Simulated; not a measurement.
## A computed series for SiC: response to strain

The reference is SiC in the wurtzite structure (space group P6_3mc, No. 186; a = 3.076 Å, c = 5.048 Å). Axes: x lies along a and z along c of the hexagonal cell.

Strains are applied to the cell and any free atomic positions relax.

All numbers come from plane-wave PAW DFT at the PBEsol level (unnamed code 420 eV), without spin-orbit coupling.

Notes on the quantities. pressure: mean of the normal stresses, compression positive; energy relative to the base: free energy F.

```tsv
change	band gap	pressure	energy relative to the base	shortest interatomic distance
base	2.12 eV	0.00 GPa	0 meV/atom	1.883 Å
tensor shear ε_xz = +0.33 %	2.12 eV	0.00 GPa	+0.2 meV/atom	1.882 Å
tensor shear ε_xz = +1.00 %	2.09 eV	0.00 GPa	+1.9 meV/atom	1.878 Å
tensor shear ε_xz = +1.67 %	[?]	0.02 GPa	+5.4 meV/atom	1.875 Å
tensor shear ε_xz = +0.67 %	2.10 eV	0.00 GPa	+0.9 meV/atom	[?]
tensor shear ε_xz = +2.00 %	2.02 eV	0.03 GPa	+7.7 meV/atom	1.874 Å
tensor shear ε_xz = +1.33 %	2.06 eV	0.01 GPa	[?]	1.877 Å
```

Complete the table.


- tensor shear ε_xz = +1.67 %, band gap: 2.04 eV
- tensor shear ε_xz = +0.67 %, shortest interatomic distance: 1.880 Å
- tensor shear ε_xz = +1.33 %, energy relative to the base: +3.4 meV/atom

No phonon test of stability was made.
